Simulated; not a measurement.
The reference is HgSe in the zinc blende structure (space group F-43m, No. 216; a = 6.1333 Å). Axes: x, y, z lie along the cube axes.

Computed with PBEsol (PAW, without spin-orbit coupling).

Before the change:

```
Item                Value
---------------  --------
Volume per atom  28.84 Å³
Pressure          0.0 GPa
```

One thing is altered: tensile biaxial strain of 2.04 % in the plane normal to [001], as in epitaxy on a mismatched substrate; the out-of-plane cell vector and the atoms relax.

What happens to the energy relative to the base?

The energy grows by 2.7 meV/atom.

How does this affect the volume per atom?

The volume per atom increases by 0.24 Å³ to 29.08 Å³.

Predict the new pressure.

The pressure (mean of the normal stresses, compression positive) goes from zero to -0.5 GPa.

With Hg present, leaving out spin-orbit coupling can change the band edges. Stability against distortions was not tested. All final runs are without spin polarisation. Gaps under 0.05 eV, about the width of the smearing, are given as zero.
